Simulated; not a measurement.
# Ladder of methods for the volume per atom of chalcopyrite LiInTe2

Reference value: 31.88 Å³/atom (measured, temperature not stated, not corrected to a static lattice, from a published cell, temperature and pressure not stated; as tabulated in Ma and Brik (2014), arXiv:1410.7489).

### Question
Put these levels in order of the volume per atom that they give for chalcopyrite LiInTe2, smallest first: BLYP, RPBE, rVV10, revPBE, r²SCAN+rVV10.

### Answer
r²SCAN+rVV10 (32.66 Å³/atom), rVV10 (33.70 Å³/atom), revPBE (35.42 Å³/atom), RPBE (35.76 Å³/atom), BLYP (36.24 Å³/atom)

Differences against the reference: BLYP +13.7 %, revPBE +11.1 %, RPBE +12.2 %, rVV10 +5.7 %, r²SCAN+rVV10 +2.4 %.

The reference has no zero-point or thermal correction, while the calculations are for a static lattice, so the differences are not the levels' errors alone. A static lattice is as a rule a little smaller than the measured one.  revPBE, BLYP, RPBE: the cell is over a tenth larger than the published one (all five levels keep the chalcopyrite structure; these three functionals are known to give too large cells for solids of heavy elements). Cutoffs differ between the levels. The program's density-functional and Hartree–Fock values are scalar-relativistic unless marked +SOC, with PAW data made under PBE.

Differences are worked out from the printed values.
